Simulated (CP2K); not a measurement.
CP2K run on P (Cm, 4 atoms in the cell): self-consistent single point.

Method: CP2K with PBE, GPW, DZVP-MOLOPT-SR-GTH basis, GTH-PBE potentials (GTH_POTENTIALS).

```
P
1.0
    5.46767     0.00000     0.00000
   -4.47576     3.14053     0.00000
    0.00000     0.00000     4.35810
P
4
Cartesian
 -3.46452   2.82114   4.05684
 -0.51529   1.88966   1.82779
  1.50720   1.25087   2.53031
  4.45642   0.31939   0.35126
```

Reference input (self-consistent single point, DFT PBE, GPW, DZVP-MOLOPT-SR-GTH basis, GTH-PBE potentials (GTH_POTENTIALS)): CUTOFF = 400 Ry; REL_CUTOFF = 50 Ry; SMEAR/METHOD = FERMI_DIRAC; ELECTRONIC_TEMPERATURE = 580.23 K; KPOINTS/SCHEME = MONKHORST-PACK 4 4 3; GAMMA_CENTERED = T; XC_FUNCTIONAL = PBE; P/BASIS_SET = DZVP-MOLOPT-SR-GTH-q5; P/POTENTIAL = GTH-PBE-q5; METHOD = GPW; EPS_DEFAULT = 1e-10; NGRIDS = 5. This run's input differs from it in these lines:

```diff
@@ -39,4 +39,3 @@
     &KPOINTS
-      SCHEME MONKHORST-PACK 4 4 3
-      GAMMA_CENTERED T
+      SCHEME MONKHORST-PACK 7 7 5
     &END KPOINTS
```

The program printed (abridged):

```
 SCF WAVEFUNCTION OPTIMIZATION

  Step     Update method      Time    Convergence         Total energy    Change
     1 NoMix/Diag. 0.30E+00      -     0.55343312       -26.6869300058 -2.67E+01
     2 Broy./Diag. 0.30E+00      -     0.00670699       -26.2602236334  4.27E-01
     3 Broy./Diag. 0.30E+00      -     0.01399670       -26.3236819317 -6.35E-02
     4 Broy./Diag. 0.30E+00      -     0.00168621       -26.3698942190 -4.62E-02
     5 Broy./Diag. 0.30E+00      -     0.00052016       -26.3634557094  6.44E-03
     6 Broy./Diag. 0.30E+00      -     0.00049937       -26.3563908282  7.06E-03
   [... 2 lines left out ...]
     9 Broy./Diag. 0.30E+00      -     0.00000939       -26.3547586372 -1.25E-04
    10 Broy./Diag. 0.30E+00      -     0.00000101       -26.3547962517 -3.76E-05
    11 Broy./Diag. 0.30E+00      -     0.00000111       -26.3548032371 -6.99E-06
    12 Broy./Diag. 0.30E+00      -     0.00000014       -26.3548032598 -2.27E-08
  *** SCF run converged in    12 steps ***

  Overlap energy of the core charge distribution:               0.00000000016513
  Self energy of the core charge distribution:                -65.60343994741353
  Core Hamiltonian energy:                                     14.26358169959203
  Hartree energy:                                              31.74194185632240
  Exchange-correlation energy:                                 -6.75680036422434
  Electronic entropic energy:                                  -0.00008650424923
  Fermi energy:                                                 0.24631581262073

  Total energy:                                               -26.35480325982081
  Total energy (extrapolated to T->0):                        -26.35476000769619

   [... lines left out ...]

 STRESS| Analytical stress tensor [bar]
 STRESS|                        x                   y                   z
 STRESS|      x        4.18416376674E+04  -1.05102199697E+03  -6.05857672337E+03
 STRESS|      y       -1.05102199697E+03   3.88456479207E+04   1.91356211474E+03
 STRESS|      z       -6.05857672337E+03   1.91356211474E+03   2.22680891744E+04
 STRESS| 1/3 Trace                                             3.43184582542E+04
```

The run converged in 12 iterations. Against the reference run the free energy falls by 27.0 meV/atom, the pressure stays near 3.43 GPa while the zz stress (positive for compression) goes from 1.12 to 2.23 GPa, the largest force goes from 0.640 to 0.577 eV/Å and no clean gap remains on the mesh (levels overlap or are partly filled), against 0.32 eV before.

The starting cell has typed, rounded lattice constants, without a prior relaxation at this level. Its lattice was rescaled by up to half a per cent. One atom was moved a little off its site on purpose. Values carry the incompleteness of an atom-centred basis. With a pressure of about 3 GPa the cell is away from its equilibrium volume at this level.

Cost on one core of a shared machine: roughly 50 s.
